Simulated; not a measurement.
The structure below was relaxed with PBEsol-D3(BJ) (plane waves to 420 eV, PAW, no SOC), at pressure 15 GPa.

```yaml
crystal:
  lattice:
    - [3.33854, 0.00000, 0.00000]
    - [-1.66927, 2.89126, 0.00000]
    - [0.00000, 0.00000, 13.88709]
  atoms:
    - { symbol: Ga, position: [0.33333, 0.66667, 0.66668] }
    - { symbol: Ga, position: [0.66667, 0.33333, 0.16668] }
    - { symbol: Ga, position: [0.66667, 0.33333, 0.33332] }
    - { symbol: Ga, position: [0.33333, 0.66667, 0.83332] }
    - { symbol: S, position: [0.33333, 0.66667, 0.08494] }
    - { symbol: S, position: [0.66667, 0.33333, 0.58494] }
    - { symbol: S, position: [0.66667, 0.33333, 0.91506] }
    - { symbol: S, position: [0.33333, 0.66667, 0.41506] }
```

Find the space group and the Wyckoff positions.

Space group P6₃/mmc (No. 194); a = 3.3385 Å, b = 3.3385 Å, c = 13.8871 Å, α = 90.00°, β = 90.00°, γ = 120.00°

| atom | site | symmetry | x | y | z |
|---|---|---|---|---|---|
| Ga | 4f | 3m. | 0.6667 | 0.3333 | 0.3333 |
| S | 4f | 3m. | 0.3333 | 0.6667 | 0.0849 |

Describe the coordination.

The crystal has 8 atoms in its conventional cell. Cell: a = b = 3.3385 Å, c = 13.8871 Å, α = β = 90.00°, γ = 120.00°. Ga is coordinated by 3 S at 2.237 Å and bonded to 1 Ga at 2.314 Å (distorted tetrahedral). S is surrounded by 3 Ga at 2.237 Å (trigonal pyramidal). (Neighbours: up to the widest gap in distance over summed covalent radii, below 1.35, at either atom; cation-cation contacts other than the Ga-Ga bond left out.)

Load acts through the strain it causes; cell and atoms are relaxed under it. Stability against distortions was not tested. Competing high-pressure phases were not computed. The cell was made from GaS in the beta-GaS type structure (space group P6_3/mmc, No. 194; layered, stacked along the Cartesian z axis) by this change: pressure 15 GPa.

The program is a code for electronic structure.
